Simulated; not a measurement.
The reference is HgSe in the zinc blende structure (space group F-43m, No. 216; a = 6.133 Å).

Modification: Ir takes the place of Se on all its sites; the structure is relaxed again.

Levels (PAW): PBEsol (420 eV, no SOC); PBEsol+SOC (420 eV, with spin-orbit coupling).

The geometry is relaxed with PBEsol.

| Property | Value |
|---|---|
| PBEsol pressure | 0.0 GPa |

### Question
What does PBEsol+SOC give at this geometry for the pressure?

### Answer
The pressure goes from zero to 0.3 GPa.

Single points use the geometry relaxed with PBEsol. The spin-orbit shifts are approximate. Whether these cells are dynamically stable was not tested. As relaxed here, HgIr is a hypothetical phase, not in the database extracts checked. The runs without spin-orbit coupling are not spin-polarised. An odd electron count without spin: HgIr. HgIr has a high density of states at the Fermi level and may be magnetic at this level.
